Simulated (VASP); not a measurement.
KZnF3: transverse stress against strain

KZnF3 (cubic perovskite, Pm-3m, 14.077 Å³/atom and stress up to 0.09 GPa in the relaxed cell, cube axes along x, y and z) under an equal strain ε along x and y, with z held. PBE in VASP (plane waves, PAW), 600 eV, 8×8×8 Γ-centred mesh, Gaussian smearing 0.05 eV; ions are relaxed, or left where forces stay under 0.02 eV/Å, within the symmetry of each cell. Against the start cell, which lies near the measured one, the relaxed cell differs by 6.0 % in volume; the values below rest on it. Stress is positive for a compressed cell.

Here s stands for strain and y for stress zz.

```csv
strain (%),stress zz (GPa)
-3.00,?
-1.50,1.60
-1.00,1.09
-0.50,0.59
0.00,0.09
0.50,-0.36
1.00,-0.82
1.50,-1.23
```

Problem. Fit y against s with a straight line, and predict the withheld value at s = -3.00.

Solution. Means: s 0, y 0.137. About the means, the sum of products is -6.6300 and the sum of squares of s is 7.0000; the slope is their ratio. Least squares gives y = 0.137 - 0.9471·s. Residuals (row less fit): 0.042, 0.006, -0.021, -0.047, -0.023, -0.010, 0.054; standard error 0.040 (degrees of freedom: 5). The slope gives the elastic constant 2C12 = 95 ± 2 GPa (± standard error of the fit, which holds the terms cut off). At the withheld row, y = 0.137 - 0.9471 × (-3.0) = 2.978 GPa. The calculation gives 3.31 GPa, 0.332 GPa above the prediction (7.3 % of the range of y in the table). The row lies outside the fitted rows, so this is an extrapolation. From the scatter of the fitted rows alone, a prediction at this place has a standard error of 0.062 GPa, so the miss is 5.4 times that.

A polynomial of degree 2 through the 12 other runs of the series gives 3.30 there, so most of the miss is curvature that the fit leaves out. The primitive cell can neither tilt nor turn polar against its symmetry, as such crystals can under strain. Rows are the converged runs of the series near zero and its far end, less any whose ions stayed unrelaxed beside relaxed ones; series whose fitted rows scatter by over a few per cent of the range, as at a crossing or softening among them, aren't shown in this form. Most that stay on the fit to the last digits aren't either.
